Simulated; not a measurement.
Worked calculations on one periodic cell of amorphous hafnia (Hf₁₈O₃₆): Hf18O36, 54 atoms, volume 686.0 Å³, made by a melt-quench on the CHGNet potential and relaxed with DFT. The numbers are results of PBE, scalar-relativistic without spin-orbit coupling (plane waves to 420 eV, PAW), not measurements. Sampling: a 2×2×2 Γ-centred mesh; Fermi-Dirac width 0.02 eV; no spin polarisation. The cell is small and was quenched far faster than a real film, so it is one sample of the glass.

Question: What are its mass density and number density?

Answer: Mass: 18 × 178.490 + 36 × 15.999 = 3788.8 u. With 1 u/Å³ = 1.66054 g/cm³ the density is 3788.8 × 1.66054 / 686.0 = 9.17 g/cm³; the number density is 54 / 686.0 = 0.0787 atoms/Å³.

Total energies at the same level (extrapolated to zero smearing): the glass cell -303499.042 eV at 0.0 GPa; HfO2 (P2_1/c), relaxed, -67446.7201 eV for 12 atoms.

Question: How much energy would crystallisation to that phase release at 0 K?

Answer: Per atom: -303499.042/54 − (-67446.7201/12) = -5620.3526 − (-5620.5600) = +0.207 eV. A formula unit has 3 atoms, so this is 0.622 eV, or 60 kJ/mol (1 eV = 96.485 kJ/mol). Slower cooling tends to lower it.

Question: Count formal charges (Hf +4, O -2). What does the count lead one to expect at the Fermi level, and what does the calculation give?

Answer: 18 × (+4) + 36 × (-2) = 0. The charges balance, so the anion-derived valence states can be full and a gap can open. The calculation finds a gap of 3.75 eV between the highest filled and lowest empty level on this mesh. The cell has 0 cation-cation bonds.

The cell was scaled and its atoms relaxed again at each volume (the zone centre alone): 665.4 Å³, 4.30 GPa; 686.0 Å³, -0.01 GPa; 727.1 Å³, -3.89 GPa.

Question: Estimate the bulk modulus over this range from B = −dP/d ln V.

Answer: Between the ends: −(-3.89 − 4.30) / ln(727.1/665.4) = 92 GPa, a mean over the range at 0 K with the atoms relaxed. This is only an apparent modulus. On expansion to 727.1 Å³ the atoms rearranged into a different, lower minimum (-303500.40 eV against -303498.71 eV at 686.0 Å³, both at the zone centre), whereas an elastic stretch would raise the energy. The rearrangement relieves tension, so the elastic bulk modulus is higher, as the steeper slope between 665.4 and 686.0 Å³ shows.
